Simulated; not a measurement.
HgBr (I4/mmm, No. 139) was calculated with r²SCAN0 (PAW).

Numerical settings: plane-wave cutoff 520 eV, 8×8×8 k mesh, Fermi–Dirac smearing 0.01 eV, scalar-relativistic PAW data made under PBE.

Cell (relaxed with PBEsol):

```
CELL_PARAMETERS angstrom
     -2.30643     2.30643     5.58477
      2.30643    -2.30643     5.58477
      2.30643     2.30643    -5.58477
ATOMIC_POSITIONS crystal
  Hg 0.88452 0.88452 0.00000
  Hg 0.11548 0.11548 0.00000
  Br 0.65498 0.65498 0.00000
  Br 0.34502 0.34502 0.00000
```

Task: What does this level give for the band gap, smallest direct gap on the k points sampled and direct gap at Γ?

Result: 
- band gap = 3.68 eV
- smallest direct gap on the k points sampled = 4.41 eV
- direct gap at Γ = 6.58 eV

Note: cell and atoms aren't relaxed at this level (largest force component 0.13 eV/Å, pressure 1.0 GPa).

Spin–orbit coupling is not included; with these elements it can move the gap by several tenths of an eV or more.

Static lattice: no zero-point or thermal effects.

Computing time: very roughly 21 core-minutes.

The program is a code for electronic structure.
